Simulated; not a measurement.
We consider SrAlO₃ (model structure, started from the PbTiO3 type, Pm-3m, No. 221, 5 atoms in the cell), described by LDA (PAW).

Numerical settings: plane-wave cutoff 520 eV, 14×14×14 k mesh, Fermi–Dirac smearing 0.05 eV, scalar-relativistic PAW data made under PBE.

Cell (relaxed at this level):

Space group Pm-3m (No. 221); a = 3.746 Å, b = 3.746 Å, c = 3.746 Å, α = 90.00°, β = 90.00°, γ = 90.00°

```json
[
 {"atom": "Al", "site": "1b", "symmetry": "m-3m", "x": "0.5000", "y": "0.5000", "z": "0.5000"},
 {"atom": "Sr", "site": "1a", "symmetry": "m-3m", "x": "0.0000", "y": "0.0000", "z": "0.0000"},
 {"atom": "O", "site": "3c", "symmetry": "4/mm.m", "x": "0.0000", "y": "0.5000", "z": "0.5000"}
]
```

**Question.** Predict the bulk modulus.

**Answer.** 
- bulk modulus: 177 GPa

The run finds no gap.

Note: the bulk modulus is −V dP/dV from two relaxed cells at ±2 % in volume; the relaxation could raise the start's symmetry but not lower it, so the cell can be a saddle point.

The computed numbers hold no vibrational or temperature effects.

A model structure was made by putting elements into a prototype or built by hand; it is no filed structure, need not be a known phase, and can be a saddle point held by its symmetry.
